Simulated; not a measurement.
A 73-atom cell of Nb interstitial in NbAs (I4_1md), charge 0, off equilibrium (a step of a relaxation). Method: PBE, PAW (plane waves to 420 eV). 4×4×3 shifted k-points, no spin polarisation. The relaxation began from host sites. No random moves were made, so the site's symmetry is held. Other starts of this defect can end lower.

```
73
Lattice="10.422 0.000 0.000 0.000 10.422 0.000 0.000 0.000 11.750" Properties=species:S:1:pos:R:3 pbc="T T T"
Nb    -0.091    -0.075     5.957
Nb     0.008     1.752     8.851
Nb     1.611    -0.064     2.868
Nb     1.698     1.758    11.595
As    -0.021    -0.028    10.771
As    -0.010     1.751     1.887
As     1.696    -0.016     7.915
As     1.434     1.796     5.063
Nb    -0.073     3.573     5.956
Nb     0.013     5.247     8.812
Nb     1.718     3.464     2.910
Nb     1.752     5.202    11.750
As    -0.031     3.527    10.770
As     0.009     5.193     1.960
As     1.734     3.505     7.887
As     1.738     5.199     4.906
Nb    -0.013     6.918     5.869
Nb    -0.005     8.648     8.832
Nb     1.725     6.953     2.928
Nb     1.747     8.693    11.746
As     0.031     6.935    10.803
As    -0.060     8.629     1.915
As     1.737     6.961     7.820
As     1.674     8.665     4.922
Nb     3.474    -0.171     6.018
Nb     3.474     1.736     8.777
Nb     5.336    -0.064     2.868
Nb     5.250     1.758    11.595
As     3.474    -0.005    10.735
As     3.474     1.849     1.662
As     5.252    -0.016     7.915
As     5.514     1.796     5.063
Nb     3.474     3.466     5.909
Nb     3.474     5.254     8.786
Nb     5.230     3.464     2.910
Nb     5.196     5.202    11.750
As     3.474     3.501    10.709
As     3.474     5.215     1.990
As     5.213     3.505     7.887
As     5.210     5.199     4.906
Nb     3.474     6.951     5.842
Nb     3.474     8.656     8.808
Nb     5.223     6.953     2.928
Nb     5.201     8.693    11.746
As     3.474     6.946    10.791
As     3.474     8.674     1.970
As     5.211     6.961     7.820
As     5.274     8.665     4.922
Nb     7.038    -0.075     5.957
Nb     6.939     1.752     8.851
Nb     8.685     0.013     2.914
Nb     8.685     1.747    11.669
As     6.969    -0.028    10.771
As     6.957     1.751     1.887
As     8.685    -0.003     7.976
As     8.685     1.744     4.934
Nb     7.020     3.573     5.956
Nb     6.935     5.247     8.812
Nb     8.685     3.460     2.913
Nb     8.685     5.247    11.757
As     6.979     3.527    10.770
As     6.938     5.193     1.960
As     8.685     3.491     7.966
As     8.685     5.238     4.850
Nb     6.960     6.918     5.869
Nb     6.953     8.648     8.832
Nb     8.685     6.902     2.869
Nb     8.685     8.643    11.688
As     6.916     6.935    10.803
As     7.008     8.629     1.915
As     8.685     6.941     7.844
As     8.685     8.626     4.853
Nb     3.474     1.374     3.966
```

Question: Which atoms (counted from 1) feel the largest forces, and how much energy is released by the end of this relaxation?

Answer: 
| atom | Fx | Fy | Fz | size (eV/Å) |
|---|---|---|---|---|
| As8 | -1.32 | -0.19 | 0.63 | 1.47 |
| As32 | 1.32 | -0.19 | 0.63 | 1.47 |
| As30 | 0.00 | 0.25 | -1.39 | 1.42 |
Relaxation lowers the energy by 0.43 eV.
